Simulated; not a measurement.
Consider a (001) superlattice of 6 double layers of CdTe and 6 of HgSe (both in the zinc blende type), in-plane lattice that of HgSe; the first cation plane of HgSe is replaced by that of CdTe, so both interfaces are alike; the cell holds Cd7Te6Se6Hg5. Offsets are the edge of HgSe less that of CdTe.

Levels used, each named beside its values: PBE (plane waves to 420 eV, PAW); HSE06 (plane waves to 420 eV, PAW); HSE06 with spin-orbit coupling (plane waves to 420 eV, PAW). Geometries and values that name no level are of the first. Values not marked SOC have no spin–orbit coupling. Its k-point mesh 7×7×1, Fermi–Dirac width 0.01 eV. HSE06 ran on meshes of its own (4×4×1, 5×5×3, 4×4×3); its edges and gaps are taken over the mesh and over extra points off it, mostly where PBE has its edges.

Q: Predict its period, gap and band alignment.

A: 
- period = 39.90 Å
- in-plane lattice vector = 4.428 Å
- strain of bulk CdTe held on this lattice, in plane and along the normal = -5.37 %, then +6.72 %
- PBE gap of the superlattice over the mesh and listed points off it = under 0.05 eV
- HSE06 gap of the superlattice over the mesh and listed points off it = 0.27 eV
- HSE06+SOC gap of the superlattice over the mesh and listed points off it = 0.06 eV
- valence offset with the HSE06 line-up = -0.23 eV
- valence offset (HSE06+SOC) = -0.33 eV
